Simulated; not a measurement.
The structure below was relaxed with PBE-D3(BJ) (plane waves to 420 eV, PAW, no spin-orbit coupling), earlier PAW set.

Space group Pnma (No. 62); a = 12.252 Å, b = 3.307 Å, c = 4.466 Å, α = β = γ = 90.00°

```json
[
 {"atom": "Ge", "site": "4c", "symmetry": ".m.", "x": "0.1011", "y": "0.2500", "z": "0.0096"},
 {"atom": "Cl", "site": "4c", "symmetry": ".m.", "x": "0.3657", "y": "0.2500", "z": "0.0384"}
]
```

### Question
Write out a cell with all atoms.

### Answer
```cif
data_Cl4Ge4
_chemical_formula_sum 'Ge4 Cl4'
_space_group_name_H-M_alt 'P 1'
_space_group_IT_number 1
_cell_length_a 12.25201
_cell_length_b 3.30737
_cell_length_c 4.46644
_cell_angle_alpha 90.000
_cell_angle_beta 90.000
_cell_angle_gamma 90.000
loop_
_space_group_symop_operation_xyz
  'x, y, z'
loop_
_atom_site_label
_atom_site_type_symbol
_atom_site_fract_x
_atom_site_fract_y
_atom_site_fract_z
_atom_site_occupancy
Ge1 Ge 0.10109 0.25000 0.00960 1
Ge2 Ge 0.39891 0.75000 0.50960 1
Ge3 Ge 0.89891 0.75000 0.99040 1
Ge4 Ge 0.60109 0.25000 0.49040 1
Cl1 Cl 0.86572 0.25000 0.46156 1
Cl2 Cl 0.63428 0.75000 0.96156 1
Cl3 Cl 0.13428 0.75000 0.53844 1
Cl4 Cl 0.36572 0.25000 0.03844 1
```
This is the conventional cell.

Whether these cells are dynamically stable was not tested. The final runs are not spin-polarised. The cell was made from GeS by this change: S → Cl; the result is a hypothetical phase, not in the database extracts checked. GeCl changed shape or symmetry markedly on relaxing and may have left the parent's structure type. The D3 term's C6 switches between coordination references near this geometry, which can add small steps to energies.

The program is an electronic-structure code.
